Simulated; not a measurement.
Consider ZnS in the wurtzite structure (space group P6_3mc, No. 186).

```
CELL_PARAMETERS angstrom
      3.78232     0.00000     0.00000
     -1.89116     3.27559     0.00000
      0.00000     0.00000     6.20791
ATOMIC_POSITIONS crystal
  Zn 0.66667 0.33333 0.99967
  Zn 0.33333 0.66667 0.49967
  S  0.66667 0.33333 0.62553
  S  0.33333 0.66667 0.12553
```

Level of theory: PBEsol, PAW, cutoff 420 eV, no SOC, earlier PAW set.

Base values:

Shortest interatomic distance: 231.9 pm
Electron mass: 0.16, 0.18, 0.18 mₑ (at Γ)
Band gap: 2.15 eV
c/a ratio: 1.641
Gap character: direct at Γ

The change: cell and atoms relaxed at a pressure of 45 GPa.

How does this affect the shortest interatomic distance?

The shortest interatomic distance decreases by 23.0 pm to 208.9 pm.

How does this affect the electron mass?

The electron mass (principal values) becomes 0.29, 0.46, 0.46 mₑ (at K) (base: 0.16, 0.18, 0.18 mₑ (at Γ)).

Estimate the effect on the band gap.

The band gap increases by 0.25 eV, from 2.15 eV to 2.40 eV.

What does the calculation give for the c/a ratio after the change?

The c/a ratio increases by 0.066 to 1.707.

Estimate the effect on the gap character.

The gap character changes from direct at Γ to indirect, Γ → K.

Load acts through the strain it causes; cell and atoms are relaxed under it. Masses are band curvatures over ±0.01 Å⁻¹ around the edge. Whether these cells are dynamically stable was not tested. Tetrahedral semiconductors of this kind turn to denser phases somewhere between about 1 and 50 GPa; those were not computed, so compressed cells here can lie past the real transition.
